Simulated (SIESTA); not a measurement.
A self-consistent single point of Ba (Im-3m, 1 atom in the cell) with SIESTA.

Computed with GGA PBE with spin-orbit coupling, numerical atomic orbitals DZP, PseudoDojo PBE fully relativistic norm-conserving potentials (rewritten from UPF to PSML) (SIESTA 5.4.2).

```xyz
1
Lattice="-2.5599 2.5599 2.5599 2.5599 -2.5599 2.5599 2.5599 2.5599 -2.5599" Properties=species:S:1:pos:R:3 pbc="T T T"
Ba     0.0000     0.0000     0.0000
```

Reference input (self-consistent single point, DFT, GGA PBE, numerical atomic orbitals DZP, PseudoDojo PBE standard norm-conserving potentials (rewritten from UPF to PSML)): XC.functional = GGA; XC.authors = PBE; potentials = PseudoDojo PBE standard; PAO.BasisSize = DZP; PAO.EnergyShift = 0.01 Ry; MeshCutoff = 300 Ry; kgrid.MonkhorstPack = 12 12 12; OccupationFunction = FD; ElectronicTemperature = 0.05 eV; MaxSCFIterations = 150; SCF.Mixer.Method = Broyden; SCF.Mixer.Weight = 0.1. This run's input differs from it in these lines:

```diff
@@ -1,2 +1,2 @@
-# files in the folder: Ba.psml (PseudoDojo PBE standard)
+# files in the folder: Ba.psml (PseudoDojo PBE fully relativistic)
 SystemName  Ba
@@ -32,2 +32,6 @@
 ElectronicTemperature        0.05 eV
+Spin                         spin-orbit
+%block DM.InitSpin
+  1 0.00 0.00 0.00
+%endblock DM.InitSpin
```

Output, abridged:

```
        iscf     Eharris(eV)        E_KS(eV)     FreeEng(eV)     dDmax    Ef(eV) dHmax(eV)
   scf:    1     -757.872913     -760.252293     -760.264882  0.217943 -2.314456  1.831819
     spin moment: {S} , |S| = {   -0.00000    0.00000    0.00000 }     0.00000
   scf:    2     -760.287027     -760.267420     -760.279958  0.009456 -2.327777  1.600429
     spin moment: {S} , |S| = {    0.00000   -0.00000   -0.00000 }     0.00000
   scf:    3     -760.382101     -760.314418     -760.326644  0.057741 -2.411658  0.033312
     spin moment: {S} , |S| = {    0.00000   -0.00000    0.00000 }     0.00000
   [... lines left out ...]
     spin moment: {S} , |S| = {    0.00000   -0.00000    0.00000 }     0.00000
   scf:    7     -760.314485     -760.314470     -760.326672  0.000334 -2.419154  0.001271
     spin moment: {S} , |S| = {    0.00000   -0.00000   -0.00000 }     0.00000
   scf:    8     -760.314479     -760.314473     -760.326672  0.000170 -2.420142  0.000401
     spin moment: {S} , |S| = {   -0.00000    0.00000    0.00000 }     0.00000
   scf:    9     -760.314477     -760.314474     -760.326672  0.000057 -2.420460  0.000130
     spin moment: {S} , |S| = {   -0.00000    0.00000    0.00000 }     0.00000
SCF Convergence by DM+H criterion
max |DM_out - DM_in|         :     0.0000573602
max |H_out - H_in|      (eV) :     0.0001304945
SCF cycle converged after 9 iterations

Using DM_out to compute the final energy and forces

siesta: E_KS(eV) =             -760.3145

siesta: E_KS - E_eggbox =      -760.3145

siesta: Atomic forces (eV/Ang):
     1    0.000000    0.000000    0.000000
   Tot    0.000000    0.000000    0.000000
   Max    0.000000
   Res    0.000000    sqrt( Sum f_i^2 / 3N )
   Max    0.000000    constrained

Stress tensor Voigt[x,y,z,yz,xz,xy] (kbar):      -40.25      -40.25      -40.25        0.00        0.00        0.00
(Free)E + p*V (eV/cell)     -758.6410
Target enthalpy (eV/cell)     -760.3267

siesta: Program's energy decomposition (eV):
siesta: Enl(+so)=       103.544298
siesta: Eso(nil)=         0.000000
   [... lines left out ...]
siesta: FreeEng =      -760.326672
   [... lines left out ...]
siesta:    -0.025120    0.000000    0.000000
siesta:     0.000000   -0.025120    0.000000
siesta:     0.000000    0.000000   -0.025120

siesta: Cell volume =         67.104853 Ang**3

siesta: Pressure (static):
siesta:                Solid            Molecule  Units
siesta:           0.00027359          0.00027359  Ry/Bohr**3
siesta:           0.02511958          0.02511958  eV/Ang**3
siesta:          40.24599920         40.24599920  kBar
```

The run converged in 9 iterations. Against the reference run the pressure goes from 4.17 to 4.02 GPa. The full log also holds: “initDM: WARNING: atom 1 has a closed-shell and cannot be polarized”.

The starting cell has typed, rounded lattice constants, without a prior relaxation at this level. Its lattice was rescaled by a random factor within 2.5 % of one. The DZP basis that SIESTA builds here for Ba has s and p functions only, without the 5d functions that barium's bonding needs. The pressure of about 4 GPa is largely a result of this poor basis: the cell is slightly larger than that of real barium at ambient pressure, not compressed.
